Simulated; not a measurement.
**Pressure series in hypothetical I4_132 B**

The parent structure is B (space group I4_132, No. 214; a = 4.633 Å; a hypothetical phase, not in the database extracts checked).

Cell and atoms are relaxed at each pressure.

The values are results of PBEsol (PAW; 420 eV plane waves; no SOC), not measurements.

| change | smallest direct gap | width of the top valence band | density | gap character |
|---|---|---|---|---|
| base | 2.64 eV | 2.55 eV | 1.44 g/cm³ | indirect, k = (0.100, 0.300, 0.300) in the run's primitive reciprocal basis → Γ–P (20 % along) |
| pressure −2 GPa | 2.62 eV | 2.50 eV | 1.42 g/cm³ | indirect, P–H (20 % along) → Γ–P (20 % along) |
| pressure −1 GPa | 2.63 eV | 2.53 eV | 1.43 g/cm³ | indirect, P–H (20 % along) → Γ–P (20 % along) |
| pressure 0.3 GPa | 2.65 eV | 2.56 eV | 1.45 g/cm³ | indirect, k = (0.100, 0.300, 0.300) in the run's primitive reciprocal basis → Γ–P (20 % along) |
| pressure 0.7 GPa | 2.65 eV | 2.57 eV | 1.45 g/cm³ | indirect, k = (0.100, 0.300, 0.300) in the run's primitive reciprocal basis → Γ–P (20 % along) |
| pressure 1.5 GPa | 2.66 eV | 2.59 eV | 1.46 g/cm³ | indirect, P–H (20 % along) → Γ–P (20 % along) |
| pressure 3 GPa | 2.68 eV | 2.63 eV | 1.48 g/cm³ | indirect, k = (0.100, 0.300, 0.300) in the run's primitive reciprocal basis → Γ–P (20 % along) |
| pressure 5 GPa | 2.70 eV | 2.69 eV | 1.51 g/cm³ | indirect, P–H (19 % along) → Γ–P (19 % along) |
| pressure 7.5 GPa | 2.73 eV | 2.75 eV | 1.54 g/cm³ | indirect, P–H (19 % along) → Γ–P (12 % along) |
| pressure 10 GPa | 2.75 eV | 2.80 eV | 1.56 g/cm³ | indirect, P–H (19 % along) → Γ |

The point k = (0.100, 0.300, 0.300) is equivalent by symmetry to P–H (20 % along), so the valence-band maximum does not jump between these rows. Band-edge positions are read at sampled k-points, and 19 % and 20 % along do not differ meaningfully.

Load acts through the strain it causes; cell and atoms are relaxed under it. No phonon test of stability was made. Competing high-pressure phases were not computed.
